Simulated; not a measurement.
## What tensor shear ε_xy = +1.71 % does to Al

The parent structure is Al in the fcc (Cu type) structure (space group Fm-3m, No. 225; a = 4.041 Å; relaxed with 0.1 eV smearing). Axes: x, y, z lie along the cube axes.

The change: a pure shear with ε_xy = ε_yx = 0.0171; the atoms relax in the strained cell.

All numbers come from PBE, spin-orbit coupling left out. Settings: 28×28×28 k-points, 0.1 eV Fermi–Dirac smearing.

| quantity | base | changed | shift |
|---|---|---|---|
| volume per atom | 16.50 Å³ | 16.50 Å³ | 0.00 Å³ |
| space group | Fm-3m (No. 225) | Immm (No. 71) | – |
| shortest interatomic distance | 2.858 Å | 2.809 Å | -0.049 Å |
| energy relative to the base (free energy F) | 0 meV/atom | +1.8 meV/atom | +1.8 meV/atom |
| pressure (mean of the normal stresses, compression positive) | 0.0 GPa | 0.1 GPa | +0.1 GPa |
| band gap | zero | zero | – |
| stress (xx, yy, zz, yz, xz, xy; compression positive) | – | (0.1, 0.1, 0.1, 0.0, 0.0, -1.1) GPa | – |

Final structure:

```
CELL_PARAMETERS angstrom
      0.03455     2.02062     2.02062
      2.02062     0.03455     2.02062
      2.05517     2.05517     0.00000
ATOMIC_POSITIONS crystal
  Al 0.00000 0.00000 0.00000
```

Cost of the whole job for the changed cell (relaxation, final SCF and bands): roughly 40 core-seconds.

Whether these cells are dynamically stable was not tested.
